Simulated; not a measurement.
# Be12Mo: pressure series

The parent structure is Be$_{12}$Mo (space group I4/mmm, No. 139; a = 7.182 Å, c = 4.182 Å; a cell from a computed database, its experimental status unchecked).

Cell and atoms are relaxed at each pressure.

The values are results of plane-wave PAW DFT at the PBEsol level (unnamed code 420 eV), spin-orbit coupling left out, not measurements.

Two rows of this table had their results exchanged by mistake.

```json
[
 {"pressure": "pressure −2 GPa", "volume per atom (Å³)": "8.42", "shortest distance (Å)": "2.101", "band gap": "zero"},
 {"pressure": "pressure −1 GPa", "volume per atom (Å³)": "8.36", "shortest distance (Å)": "2.096", "band gap": "zero"},
 {"pressure": "pressure 0.3 GPa", "volume per atom (Å³)": "8.28", "shortest distance (Å)": "2.090", "band gap": "zero"},
 {"pressure": "pressure 0.7 GPa", "volume per atom (Å³)": "8.13", "shortest distance (Å)": "2.077", "band gap": "zero"},
 {"pressure": "pressure 1.5 GPa", "volume per atom (Å³)": "8.21", "shortest distance (Å)": "2.084", "band gap": "zero"},
 {"pressure": "pressure 3 GPa", "volume per atom (Å³)": "8.26", "shortest distance (Å)": "2.088", "band gap": "zero"},
 {"pressure": "pressure 5 GPa", "volume per atom (Å³)": "8.03", "shortest distance (Å)": "2.068", "band gap": "zero"},
 {"pressure": "pressure 7.5 GPa", "volume per atom (Å³)": "7.91", "shortest distance (Å)": "2.057", "band gap": "zero"},
 {"pressure": "pressure 10 GPa", "volume per atom (Å³)": "7.80", "shortest distance (Å)": "2.047", "band gap": "zero"}
]
```

Task: Which two?

Result: The rows for pressure 0.7 GPa and pressure 3 GPa: the volume has to fall steadily with pressure, so 8.26 Å³ belongs to pressure 0.7 GPa and 8.13 Å³ to pressure 3 GPa.

Load acts through the strain it causes; cell and atoms are relaxed under it. Stability against distortions was not tested. Competing high-pressure phases were not computed. The base started in C2/m and relaxed to I4/mmm at this level. The final runs are not spin-polarised.
